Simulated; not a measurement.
## R-3m Co7W6 (mu phase), pressure series

The parent structure is Co$_{7}$W$_{6}$ (space group R-3m, No. 166; a = 4.7498 Å, c = 25.5776 Å (hexagonal axes); ferromagnetic; the mu phase of the Co–W system, with W and Co fully ordered on their sites).

Cell and atoms are relaxed at each pressure.

The values are results of PBE (plane waves to 420 eV, PAW, scalar-relativistic without spin-orbit coupling), not measurements.

Notes on the quantities. enthalpy: H = E + PV relative to the base's energy.

| case | enthalpy | lattice parameter a | c/a ratio |
|---|---|---|---|
| base | – | 475.0 pm | 5.385 |
| pressure 0.3 GPa | +0.02 eV/atom | 474.8 pm | 5.385 |
| pressure 0.7 GPa | +0.06 eV/atom | 474.6 pm | 5.385 |
| pressure 1.5 GPa | +0.12 eV/atom | 474.2 pm | 5.385 |
| pressure 3 GPa | +0.24 eV/atom | 473.4 pm | 5.386 |
| pressure 5 GPa | +0.40 eV/atom | 472.3 pm | 5.386 |

The magnetic state is the one reached from the starting moments; the real material's order can differ, and small cells can't hold many antiferromagnetic ones. Load acts through the strain it causes; cell and atoms are relaxed under it. No phonon test of stability was made. Competing high-pressure phases were not computed. Starting moments died away, wholly or in part, for the base; another magnetic solution may exist.

The program is a quantum-chemistry and plane-wave code.
